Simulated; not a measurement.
**A computed series for VBiO4: pressure series**

Take VBiO4 (space group I4_1/a, No. 88) as the base.

```xyz
12
Lattice="-2.5605 2.5605 5.8115 2.5605 -2.5605 5.8115 2.5605 2.5605 -5.8115" Properties=species:S:1:pos:R:3 pbc="T T T"
Bi     0.0000     2.5605     2.9058
Bi     0.0000     0.0000     0.0000
V      2.5605     0.0000     2.9058
V      0.0000     0.0000     5.8115
O      3.2725    -1.2745     3.8207
O      1.8486     1.2745     3.8207
O      1.2745     0.7119     6.7265
O      1.2860     1.8486     0.9149
O     -0.7119     1.2745     4.8966
O      3.2725     1.2860    -0.9149
O      1.2860    -0.7119     1.9909
O      3.8350     0.7119     1.9909
```

Cell and atoms are relaxed at each pressure.

Calculations: r2SCAN (PAW; 500 eV plane waves; scalar-relativistic without spin-orbit coupling), earlier PAW set.

```json
[
 {"case": "base", "smallest direct gap": "2.54 eV", "shortest interatomic distance": "1.723 Å", "band gap": "2.48 eV", "density": "7.06 g/cm³"},
 {"case": "pressure −2 GPa", "smallest direct gap": "2.58 eV", "shortest interatomic distance": "1.726 Å", "band gap": "2.53 eV", "density": "6.95 g/cm³"},
 {"case": "pressure −1 GPa", "smallest direct gap": "2.56 eV", "shortest interatomic distance": "1.724 Å", "band gap": "2.51 eV", "density": "7.01 g/cm³"},
 {"case": "pressure 0.9 GPa", "smallest direct gap": "2.52 eV", "shortest interatomic distance": "1.722 Å", "band gap": "2.46 eV", "density": "7.10 g/cm³"},
 {"case": "pressure 2.1 GPa", "smallest direct gap": "2.50 eV", "shortest interatomic distance": "1.720 Å", "band gap": "2.43 eV", "density": "7.16 g/cm³"}
]
```

With Bi present, leaving out spin-orbit coupling can change the band edges. Load acts through the strain it causes; cell and atoms are relaxed under it. Stability against distortions was not tested. Seeded moments were not kept for the base. The final runs are not spin-polarised.
